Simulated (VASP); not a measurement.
## TiN: energy against strain

TiN (rock salt, Fm-3m, 9.105 Å³/atom and stress up to 0.08 GPa in the relaxed cell, cube axes along x, y and z) under a strain ε along a cube axis (axis z), the other axes held. LDA in VASP (plane waves, PAW), 600 eV, 18×18×18 Γ-centred mesh, Methfessel-Paxton smearing 0.10 eV; ions are relaxed, or left where forces stay under 0.02 eV/Å, within the symmetry of each cell.

Here s stands for strain and y for E less E0.

```csv
strain (%),E less E0 (meV/atom)
-1.50,4.85
-1.00,2.14
-0.50,0.55
0.00,0.00
0.50,0.44
1.00,1.81
1.50,4.03
3.00,?
```

Fit y of the 7 rows that show it with a parabola. Least squares gives y = 0.001 - 0.2307·s + 1.9729·s². Residuals (row less fit): 0.064, -0.065, -0.060, -0.001, 0.061, 0.067, -0.064; standard error 0.078 (degrees of freedom: 4). Twice the quadratic coefficient over the volume, 2 × 1.9729 meV × 10⁴ × 0.1602 / 9.105 Å³, is the elastic constant C11 = about 690 GPa.

Task: Predict the withheld y at s = 3.00 from the fit, and compare with the calculation.

Result: y = 0.001 - 0.2307 × 3.0 + 1.9729 × 3.0² = 17.065 meV/atom. The calculation gives 15.31 meV/atom, 1.755 meV/atom below the prediction (11.5 % of the range of y in the table). The row lies outside the fitted rows, so this is an extrapolation. From the scatter of the fitted rows alone, a prediction at this place has a standard error of 0.297 meV/atom, so the miss is 5.9 times that.

A polynomial of degree 3 through the 12 other runs of the series gives 15.24 there, so most of the miss is curvature that the fit leaves out. In a metal these values are sensitive to mesh and smearing; energies are taken to zero smearing, stresses follow the free energy. The runs aren't spin-polarised. For TiN: the electron count is odd and the run is not spin-polarised, which forces a metal. Rows are the converged runs of the series near zero and its far end, less any whose ions stayed unrelaxed beside relaxed ones; series whose fitted rows scatter by over a few per cent of the range, as at a crossing or softening among them, aren't shown in this form. Most that stay on the fit to the last digits aren't either.
